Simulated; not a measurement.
Structures of equal composition on the (111) surface of germanium: C on one of 1 surface atoms, H on every dangling bond; C on one of 1 atoms under the surface, H on every dangling bond. The slabs share one bottom face, and each structure is named by its start. These are constructed structures in small cells; real faces may alloy, dewet or reconstruct in larger ones, and not all known structures of the face are among them. Slabs of eight atomic layers between the H atoms, Fermi-Dirac smearing of 0.025 eV. In this 1x1 cell C fills a whole atomic layer, held to germanium's in-plane lattice. Bottom of the slabs: germanium without C, H on every dangling bond, free; the two middle layers are held fixed. Relaxed from the named starts with such symmetry as they have, on meshes of like density; energies extrapolated to zero smearing; no spin polarisation, no spin-orbit coupling, no U.

Level of theory: PBE (plane waves to 420 eV, PAW).

### Question
Put the candidates in order of energy per 1x1 cell, lowest first, for PBE.

### Answer
C on one of 1 surface atoms, H on every dangling bond (0.000 eV, no gap on the mesh), C on one of 1 atoms under the surface, H on every dangling bond (0.721 eV, no gap on the mesh)
